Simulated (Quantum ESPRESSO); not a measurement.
# Quantum ESPRESSO run on a (001) slab of CsSnI3 (cut from a parent of space group no. 221; 10 atoms in the cell): self-consistent single point

Computed with LDA (PW92), PseudoDojo standard norm-conserving (LDA) pseudopotentials (plane waves; Quantum ESPRESSO).

The input file:

```fortran
&CONTROL
   calculation = 'scf',
   prefix = 'pwscf',
   outdir = './work',
   pseudo_dir = './',
   verbosity = 'high',
   tprnfor = .true.,
   tstress = .true.,
/
&SYSTEM
   ibrav = 0,
   nat = 10,
   ntyp = 3,
   ecutwfc = 75,
   occupations = 'smearing',
   smearing = 'cold',
   degauss = 0.0073499,
/
&ELECTRONS
   conv_thr = 1.0e-11,
   mixing_beta = 0.3,
/
ATOMIC_SPECIES
Cs   132.9055  Cs.upf
Sn   118.7100  Sn.upf
I    126.9045  I.upf
ATOMIC_POSITIONS {crystal}
Cs    0.5000000000    0.5000000000    0.2573430000
Cs    0.5000000000    0.5000000000    0.5808860000
Sn    0.0000000000    0.0000000000    0.4191140000
Sn    0.0000000000    0.0000000000    0.7426570000
I     0.5000000000    0.0000000000    0.4191140000
I     0.0000000000    0.5000000000    0.4191140000
I     0.0000000000    0.0000000000    0.2573430000
I     0.5000000000    0.0000000000    0.7426570000
I     0.0000000000    0.5000000000    0.7426570000
I     0.0000000000    0.0000000000    0.5808860000
K_POINTS {automatic}
5 5 1  0 0 0
CELL_PARAMETERS {bohr}
  11.7010651109     0.0000000000     0.0000000000
   0.0000000000    11.7010651109     0.0000000000
   0.0000000000     0.0000000000    36.7160557932
```

Output (repeated stretches shortened):

```
     Message from routine setup:
     using ibrav=0 with symmetry is DISCOURAGED, use correct ibrav instead
     G-vector sticks info
     --------------------
     sticks:   dense  smooth     PW     G-vecs:    dense   smooth      PW
     Sum        3281    3281    877               441099   441099   61181

     bravais-lattice index     =            0
     lattice parameter (alat)  =      11.7011  a.u.
     unit-cell volume          =    5026.9760 (a.u.)^3
     number of atoms/cell      =           10
     number of atomic types    =            3
     number of electrons       =        88.00
     number of Kohn-Sham states=           53
     kinetic-energy cutoff     =      75.0000  Ry
     charge density cutoff     =     300.0000  Ry
     scf convergence threshold =      1.0E-11
     mixing beta               =       0.3000
     number of iterations used =            8  plain     mixing
     Exchange-correlation= SLA  PW   NOGX NOGC
                           (   1   4   0   0   0   0   0)

     crystal axes: (cart. coord. in units of alat)
               a(1) = (   1.000000   0.000000   0.000000 )
               a(2) = (   0.000000   1.000000   0.000000 )
               a(3) = (   0.000000   0.000000   3.137839 )

     reciprocal axes: (cart. coord. in units 2 pi/alat)
               b(1) = (  1.000000  0.000000  0.000000 )
               b(2) = (  0.000000  1.000000  0.000000 )
               b(3) = (  0.000000  0.000000  0.318691 )

     ./Cs.upf
     Pseudo is Norm-conserving + core correction, Zval =  9.0
     Using radial grid of 2328 points,  8 beta functions with:

     ./Sn.upf
     Pseudo is Norm-conserving + core correction, Zval = 14.0
     Using radial grid of 1608 points,  6 beta functions with:

     ./I.upf
     Pseudo is Norm-conserving + core correction, Zval =  7.0
     Using radial grid of 1174 points,  8 beta functions with:

     atomic species   valence    mass     pseudopotential
   [... lines left out ...]
         5        I      tau(   5) = (  0.5000000  0.0000000  0.4191140  )
         6        I      tau(   6) = (  0.0000000  0.5000000  0.4191140  )
         7        I      tau(   7) = (  0.0000000  0.0000000  0.2573430  )
         8        I      tau(   8) = (  0.5000000  0.0000000  0.7426570  )
         9        I      tau(   9) = (  0.0000000  0.5000000  0.7426570  )
        10        I      tau(  10) = (  0.0000000  0.0000000  0.5808860  )

     number of k points=     6  Marzari-Vanderbilt smearing, width (Ry)=  0.0073
                       cart. coord. in units 2pi/alat
        k(    1) = (   0.0000000   0.0000000   0.0000000), wk =   0.0800000
        k(    2) = (   0.0000000   0.2000000   0.0000000), wk =   0.3200000
        k(    3) = (   0.0000000   0.4000000   0.0000000), wk =   0.3200000
        k(    4) = (   0.2000000   0.2000000   0.0000000), wk =   0.3200000
        k(    5) = (   0.2000000   0.4000000   0.0000000), wk =   0.6400000
        k(    6) = (   0.4000000   0.4000000   0.0000000), wk =   0.3200000

     Dense  grid:   441099 G-vectors     FFT dimensions: (  72,  72, 216)

     Initial potential from superposition of free atoms

     starting charge      87.9353, renormalised to      88.0000

     negative rho (up, down):  2.489E-05 0.000E+00
     Self-consistent Calculation

     iteration #  1     ecut=    75.00 Ry     beta= 0.30
     Davidson diagonalization with overlap

---- Real-time Memory Report at c_bands before calling an iterative solver
           805 MiB given to the printing process from OS
           764 MiB allocation reported by mallinfo(arena+hblkhd)
------------------
     ethr =  1.00E-02,  avg # of iterations =  4.5

     Threshold (ethr) on eigenvalues was too large:
     Diagonalizing with lowered threshold

     Davidson diagonalization with overlap

---- Real-time Memory Report at c_bands before calling an iterative solver
           961 MiB given to the printing process from OS
           781 MiB allocation reported by mallinfo(arena+hblkhd)
------------------
     ethr =  2.22E-04,  avg # of iterations = 11.5

     negative rho (up, down):  1.408E-05 0.000E+00

     total energy              =    -564.83368011 Ry
     estimated scf accuracy    <       0.18667529 Ry

     iteration #  2     ecut=    75.00 Ry     beta= 0.30
     Davidson diagonalization with overlap

   [... lines left out ...]

     negative rho (up, down):  2.766E-07 0.000E+00

     total energy              =    -564.84326484 Ry
     estimated scf accuracy    <       0.00460482 Ry

   [... 9 blocks of this kind left out ...]

     iteration # 13     ecut=    75.00 Ry     beta= 0.30
     Davidson diagonalization with overlap

---- Real-time Memory Report at c_bands before calling an iterative solver
          1092 MiB given to the printing process from OS
          1006 MiB allocation reported by mallinfo(arena+hblkhd)
------------------
     ethr =  1.89E-13,  avg # of iterations =  3.5

     total energy              =    -564.84375902 Ry
     estimated scf accuracy    <          2.4E-11 Ry

     iteration # 14     ecut=    75.00 Ry     beta= 0.30
     Davidson diagonalization with overlap

---- Real-time Memory Report at c_bands before calling an iterative solver
          1092 MiB given to the printing process from OS
          1006 MiB allocation reported by mallinfo(arena+hblkhd)
------------------
     ethr =  1.00E-13,  avg # of iterations =  1.8
     End of self-consistent calculation

          k = 0.0000 0.0000 0.0000 ( 55009 PWs)   bands (ev):

   -21.7703 -21.0510 -20.9002 -20.8676 -20.8676 -20.8585 -20.8529 -20.8385
   -20.8335 -20.8335 -20.8333 -20.8138 -12.1599 -11.8197 -11.5531 -11.5078
   -11.3847 -11.1614  -8.4905  -8.4468  -8.4468  -7.7647  -7.7647  -7.7481
    -5.8013  -5.3337  -3.5784  -3.5784  -3.2258  -3.2258  -2.9274  -1.9128
    -1.3126  -1.2798  -1.2798  -1.1992  -1.1992  -1.0892  -1.0892  -1.0736
    -0.8460  -0.7233  -0.6664  -0.6664   2.4153   2.8880   3.7416   3.9541
     4.0817   4.2608   4.5558   4.6992   4.6992

     occupation numbers
     1.0000   1.0000   1.0000   1.0000   1.0000   1.0000   1.0000   1.0000
     1.0000   1.0000   1.0000   1.0000   1.0000   1.0000   1.0000   1.0000
     1.0000   1.0000   1.0000   1.0000   1.0000   1.0000   1.0000   1.0000
     1.0000   1.0000   1.0000   1.0000   1.0000   1.0000   1.0000   1.0000
     1.0000   1.0000   1.0000   1.0000   1.0000   1.0000   1.0000   1.0000
     1.0000   1.0000   1.0000   1.0000   0.0000   0.0000   0.0000   0.0000
     0.0000   0.0000   0.0000   0.0000   0.0000

          k = 0.0000 0.2000 0.0000 ( 55144 PWs)   bands (ev):

   -21.7702 -21.0508 -20.9001 -20.8677 -20.8676 -20.8581 -20.8527 -20.8381
   -20.8335 -20.8335 -20.8334 -20.8139 -12.1080 -11.7843 -11.6016 -11.4970
   -11.3903 -11.2077  -8.4911  -8.4450  -8.4446  -7.7626  -7.7623  -7.7497
    -6.1317  -5.7159  -3.5338  -3.1835  -2.9685  -2.8782  -2.4742  -1.8994
    -1.5924  -1.3067  -1.2975  -1.2958  -1.2170  -1.1339  -1.0904  -0.9526
    -0.7999  -0.7792  -0.7544  -0.6115   2.3167   3.1870   3.8386   4.1382
     4.1912   4.2964   4.4687   4.5790   4.7185

     occupation numbers
     1.0000   1.0000   1.0000   1.0000   1.0000   1.0000   1.0000   1.0000
     1.0000   1.0000   1.0000   1.0000   1.0000   1.0000   1.0000   1.0000
     1.0000   1.0000   1.0000   1.0000   1.0000   1.0000   1.0000   1.0000
     1.0000   1.0000   1.0000   1.0000   1.0000   1.0000   1.0000   1.0000
     1.0000   1.0000   1.0000   1.0000   1.0000   1.0000   1.0000   1.0000
   [... lines left out ...]
     the Fermi energy is     0.6418 ev
!    total energy              =    -564.84375902 Ry
   [... lines left out ...]
     hartree contribution      =     443.84514642 Ry
     xc contribution           =    -161.59595779 Ry
     ewald contribution        =      -6.00070984 Ry

     convergence has been achieved in  14 iterations

     Forces acting on atoms (cartesian axes, Ry/au):

     atom    1 type  1   force =     0.00000000    0.00000000    0.01724663
     atom    2 type  1   force =     0.00000000    0.00000000    0.00427545
     atom    3 type  2   force =     0.00000000    0.00000000   -0.01075357
     atom    4 type  2   force =     0.00000000    0.00000000   -0.02405027
     atom    5 type  3   force =     0.00000000    0.00000000   -0.00156698
     atom    6 type  3   force =     0.00000000    0.00000000   -0.00156698
     atom    7 type  3   force =     0.00000000    0.00000000    0.00881719
     atom    8 type  3   force =     0.00000000    0.00000000   -0.00480665
     atom    9 type  3   force =     0.00000000    0.00000000   -0.00480665
     atom   10 type  3   force =     0.00000000    0.00000000    0.01721183

     Total force =     0.037880     Total SCF correction =     0.000002

          total   stress  (Ry/bohr**3)                   (kbar)     P=      -12.04
  -0.00007936   0.00000000   0.00000000          -11.67        0.00        0.00
   0.00000000  -0.00007936   0.00000000            0.00      -11.67        0.00
   0.00000000   0.00000000  -0.00008674            0.00        0.00      -12.76

   JOB DONE.
```

The run converged in 14 iterations.

The starting cell comes from a database of computed structures (which also holds hypothetical and non-ambient phases and stackings), without a prior relaxation at this level. The slab is cut from that crystal, and its faces are unrelaxed. Its lattice was rescaled in the plane by a random factor within 2.5 % of one. Spin polarisation is off, though cut faces can carry moments; a gap of a slab can lie between surface states. The two faces of this cut differ, and no dipole correction was used.

Cost on one core of a shared machine: roughly 6 min.
